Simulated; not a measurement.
An input (Kohn–Sham DFT with the PBE functional, run with PAW and 420 eV plane waves, spin-orbit coupling left out):

Input:
```yaml
crystal:
  lattice:
    - [4.2530141486, 0, 0]
    - [0, 4.2530141486, 0]
    - [0, 0, 12.0329451944]
  atoms:
    - { symbol: P, position: [0, 0, 0.5] }
    - { symbol: P, position: [0.5, 0.5, 0.2545622894] }
    - { symbol: As, position: [0, 0, 0] }
    - { symbol: P, position: [0.5, 0.5, 0.7454377106] }
    - { symbol: In, position: [0.5, 0, 0.8683423151] }
    - { symbol: In, position: [0, 0.5, 0.6226049896] }
    - { symbol: In, position: [0.5, 0, 0.3773950104] }
    - { symbol: In, position: [0, 0.5, 0.1316576849] }
basis: { ecutwfc: 420, ecutrho_ratio: 4, xc_grid: 2, fft_grid_basis: typed }
kpoints: { mp_grid: { grid: [8, 8, 3] } }
hamiltonian:
  xc: pbe
  dispersion: none
  pseudopotentials: { kind: paw }
scf: { occupations: { method: fermi_dirac, width: 0.05 }, convergence: { dr2_threshold: 0.0000000008 } }
output: { forces: true, stress: true }
checkpoint: { write: state.ck, write_every: 1000 }
```

Question: Which symmetry and how many k-points will the program report, and about how many plane waves at Γ?

Answer: Space group P-4m2 (ITA 115) with 8 operations, k-points 30 of 192, and 4281 plane waves at Γ.

Each cell is one ordered arrangement of few atoms, which overstates ordering effects compared with a random alloy. No phonon test of stability was made. The cell was made from InP by this change: x(As) = 0.25, 8 atoms, P-4m2.
